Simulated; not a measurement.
We look at the strain energy of Pt, cell A over cell B. The value is E(A) − E(B), in meV per atom.

A: Pt (fcc, Fm-3m), 32 atoms in the cell, strained: lattice held at the given values, k-point mesh 5×5×5 on the run's own vectors.
```yaml
crystal:
  lattice:
    - [7.92500, 0.00000, 0.00000]
    - [0.00000, 7.92500, 0.00000]
    - [0.00000, 0.00000, 7.92500]
  atoms:
    - { symbol: Pt, position: [0.00000, 0.00000, 0.00000] }
    - { symbol: Pt, position: [0.00000, 0.25000, 0.25000] }
    - { symbol: Pt, position: [0.25000, 0.00000, 0.25000] }
    - { symbol: Pt, position: [0.25000, 0.25000, 0.00000] }
    - { symbol: Pt, position: [0.00000, 0.00000, 0.50000] }
    - { symbol: Pt, position: [0.00000, 0.25000, 0.75000] }
    - { symbol: Pt, position: [0.25000, 0.00000, 0.75000] }
    - { symbol: Pt, position: [0.25000, 0.25000, 0.50000] }
    - { symbol: Pt, position: [0.00000, 0.50000, 0.00000] }
    - { symbol: Pt, position: [0.00000, 0.75000, 0.25000] }
    - { symbol: Pt, position: [0.25000, 0.50000, 0.25000] }
    - { symbol: Pt, position: [0.25000, 0.75000, 0.00000] }
    - { symbol: Pt, position: [0.00000, 0.50000, 0.50000] }
    - { symbol: Pt, position: [0.00000, 0.75000, 0.75000] }
    - { symbol: Pt, position: [0.25000, 0.50000, 0.75000] }
    - { symbol: Pt, position: [0.25000, 0.75000, 0.50000] }
    - { symbol: Pt, position: [0.50000, 0.00000, 0.00000] }
    - { symbol: Pt, position: [0.50000, 0.25000, 0.25000] }
    - { symbol: Pt, position: [0.75000, 0.00000, 0.25000] }
    - { symbol: Pt, position: [0.75000, 0.25000, 0.00000] }
    - { symbol: Pt, position: [0.50000, 0.00000, 0.50000] }
    - { symbol: Pt, position: [0.50000, 0.25000, 0.75000] }
    - { symbol: Pt, position: [0.75000, 0.00000, 0.75000] }
    - { symbol: Pt, position: [0.75000, 0.25000, 0.50000] }
    - { symbol: Pt, position: [0.50000, 0.50000, 0.00000] }
    - { symbol: Pt, position: [0.50000, 0.75000, 0.25000] }
    - { symbol: Pt, position: [0.75000, 0.50000, 0.25000] }
    - { symbol: Pt, position: [0.75000, 0.75000, 0.00000] }
    - { symbol: Pt, position: [0.50000, 0.50000, 0.50000] }
    - { symbol: Pt, position: [0.50000, 0.75000, 0.75000] }
    - { symbol: Pt, position: [0.75000, 0.50000, 0.75000] }
    - { symbol: Pt, position: [0.75000, 0.75000, 0.50000] }
```

B: Pt (fcc, Fm-3m), 1 atom in the cell, k-point mesh 26×26×26 on the run's own vectors.
```
CELL_PARAMETERS angstrom
      0.00000     1.98598     1.98598
      1.98598     0.00000     1.98598
      1.98598     1.98598     0.00000
ATOMIC_POSITIONS crystal
  Pt 0.00000 0.00000 0.00000
```

Plane-wave PAW calculations with the program, its PAW set soft_1, cutoff 420 eV, 500 eV for r2SCAN. The structures are at rest with PBE, within the held lattices; other levels are single points on them. Neutral cells; Fermi-Dirac smearing of at most 0.10 eV in the solids, energies taken to zero width. The lattices are those relaxed with PBE or held as stated, so at other levels the solids can be strained, which adds to the spread. Larger cells are relaxed from a start prepared with the learned potential CHGNet, on a coarser mesh till forces fall under 0.03 eV/Å, which some starts already meet. A dispersion term (D3(BJ), or D4 for r2SCAN) was computed beside these levels and is taken off wherever the name lacks it. Static lattices, no vibrational contributions. The structures are the rest points that the relaxations reached, not proven lowest. The runs are scalar-relativistic, without spin-orbit coupling.

### Question
Predict the value from PBE.

### Answer
0 meV/atom for A less B, too close to call.

### Question
How does the value move with the functional?

### Answer
```tsv
Functional	value (meV/atom)	less PBE
r2SCAN	-5	-5
```

The levels shown span 5 meV/atom, from r2SCAN (-5) to PBE (0).
